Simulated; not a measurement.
Take ZnSe in the zinc blende structure (space group F-43m, No. 216; a = 5.733 Å) as the base. Axes: x, y, z lie along the cube axes.

Calculations: PBE (plane waves to 420 eV, PAW, no spin-orbit coupling).

Base values:

| Quantity | Value |
|---|---|
| Pressure | 0.0 kbar |

It is then changed as follows: biaxial strain +1.50 %, plane normal [001], relaxed out of plane (Cartesian); in-plane vectors clamped, the third vector and the atoms free.

### Question
What does the calculation give for the out-of-plane strain after the change?

### Answer
The out-of-plane strain comes out as -1.72 %.

### Question
How does this affect the pressure?

### Answer
The pressure (mean of the normal stresses, compression positive) goes from zero to -7.0 kbar.

No phonon test of stability was made.

The program is a quantum-chemistry and plane-wave code.
